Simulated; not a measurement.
## NbSi2 (model structure, started from the MoSi2 type, I4/mmm, No. 139, 3 atoms in the cell): properties by level of theory

| level (code) | lattice constant a (Å) | lattice parameter c (Å) | formation enthalpy (eV/atom) |
|---|---|---|---|
| PBE | … | … | -0.454 |
| PBEsol | 3.255 | … | -0.555 |
| PBE-D3(BJ) | 3.239 | 8.181 | … |

Task: Complete the blanks.

Result: 
- PBE, lattice constant a (Å): 3.283
- PBE, lattice parameter c (Å): 8.258
- PBEsol, lattice parameter c (Å): 8.201
- PBE-D3(BJ), formation enthalpy (eV/atom): -0.568

The program's density-functional and Hartree–Fock values are scalar-relativistic unless marked +SOC, with PAW data made under PBE.

Static lattice: no zero-point or thermal effects.

A model structure was made by putting elements into a prototype or built by hand; it is no filed structure, need not be a known phase, and can be a saddle point held by its symmetry.
